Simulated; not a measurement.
The reference is InAs in the zinc blende structure (space group F-43m, No. 216; a = 6.186 Å). Axes: x, y, z lie along the cube axes.

Calculations: plane-wave PAW DFT at the PBE level (unnamed code 420 eV), scalar-relativistic without spin-orbit coupling.

Before the change:

- Band gap: zero
- Pressure: 0.0 GPa

Modification: tensor shear ε_xy = +1.71 % (engineering shear γ = 0.0342); the atoms relax in the strained cell.

Q: What does the calculation give for the energy relative to the base after the change?

A: The energy goes up by 3.6 meV/atom.

Q: Predict the new band gap.

A: The band gap stays zero.

Q: What does the calculation give for the pressure after the change?

A: The pressure (mean of the normal stresses, compression positive) stays 0.0 GPa.

Whether these cells are dynamically stable was not tested. All final runs are without spin polarisation. Gaps under 0.05 eV, about the width of the smearing, are given as zero. The zero or small gap of InAs can change with the level of theory.
